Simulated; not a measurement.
Start from AlSb in the zinc blende structure (space group F-43m, No. 216; a = 6.1570 Å). Axes: x, y, z lie along the cube axes.

Structures relaxed with PBEsol/PAW, no spin-orbit coupling.

Base:

Simulated powder pattern, Cu Kα1, λ = 1.54056 Å (kinematic, ideal powder, no thermal factors, no anomalous dispersion; the 10 strongest lines at most, above 2 %, up to 2θ = 90°):

| 2θ (°) | I/Imax (%) | hkl |
|---|---|---|
| 25.03 | 100 | (111) |
| 28.98 | 29 | (200) |
| 41.45 | 55 | (220) |
| 49.03 | 47 | (311) |
| 51.36 | 7.9 | (222) |
| 60.06 | 9.1 | (400) |
| 66.09 | 19 | (331) |
| 68.04 | 10 | (420) |
| 75.60 | 18 | (422) |
| 81.09 | 14 | (511) |

After one change:

Simulated powder pattern, Cu Kα1, λ = 1.54056 Å (kinematic, ideal powder, no thermal factors, no anomalous dispersion; the 10 strongest lines at most, above 2 %, up to 2θ = 90°):

| 2θ (°) | I/Imax (%) |
|---|---|
| 24.83 | 100 |
| 28.19 | 21 |
| 29.84 | 8.9 |
| 40.29 | 20 |
| 41.51 | 36 |
| 47.91 | 33 |
| 50.03 | 15 |
| 50.93 | 7.9 |
| 66.10 | 12 |
| 74.07 | 13 |

Problem. What was done to the base?
A) biaxial strain +2.75 %, plane normal [001], relaxed out of plane
B) tensor shear ε_xz = +1.95 %
C) tensor shear ε_xy = −1.33 %
D) strain tensor (xx, yy, zz, yz, xz, xy) = (−0.95, +0.71, −0.06, −0.32, −1.36, +0.77) %

Solution. A, biaxial strain +2.75 %, plane normal [001], relaxed out of plane. Its volume per atom is 29.93 Å³ against 29.18 Å³, and its space group is I-4m2 (No. 119).

No phonon test of stability was made.
